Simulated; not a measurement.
**What biaxial strain +2.00 %, plane normal [111], relaxed out of plane does to CsPbBr3**

Consider CsPbBr$_{3}$ in the cubic perovskite structure (space group Pm-3m, No. 221; a = 6.003 Å). Axes: x, y, z lie along the cube axes.

The change: tensile biaxial strain of 2.00 % in the plane normal to [111], as in epitaxy on a mismatched substrate; the out-of-plane cell vector and the atoms relax.

Level of theory: PBE (PAW; 420 eV plane waves; scalar-relativistic without spin-orbit coupling). k-mesh 6×6×6 (Γ-centred); smearing 0.05 eV (Fermi–Dirac).

The volume per atom increases by 0.61 Å³ to 43.87 Å³ and the space group changes from Pm-3m (No. 221) to R-3m (No. 166). The shortest interatomic distance increases by 0.029 bohr, from 5.672 bohr to 5.701 bohr and the energy rises by 2.1 meV/atom. The pressure (mean of the normal stresses, compression positive) goes from zero to -0.26 GPa and the band gap decreases by 0.03 eV to 1.75 eV. The gap character is direct at T and the electron mass comes out as 0.19 mₑ out of plane, 0.27 mₑ in plane (at R). The valley order (the lowest conduction-band minima on the path, energy above the VBM, named in the base's zone) becomes R along [111] 1.75 eV; M along [110] 2.27 eV (base: R along ⟨111⟩ 1.78 eV) and the out-of-plane strain is -2.54 %. The ratio −ε⊥/ε∥ amounts to 1.27 and the mean in-plane stress (compression positive) amounts to -0.4 GPa.

Cost of the whole job for the changed cell (relaxation, final SCF and bands): very roughly 70 core-seconds.

Spin-orbit coupling, missing from the scalar runs, can matter with Pb. Effective masses come from finite differences of ±0.01 Å⁻¹. No phonon test of stability was made. Many cubic perovskites are stable only at high temperature; tilts and polar distortions were not tested. This is not the structure that CsPbBr3 has at room temperature and ambient pressure. k-point labels follow each cell's own Brillouin zone.
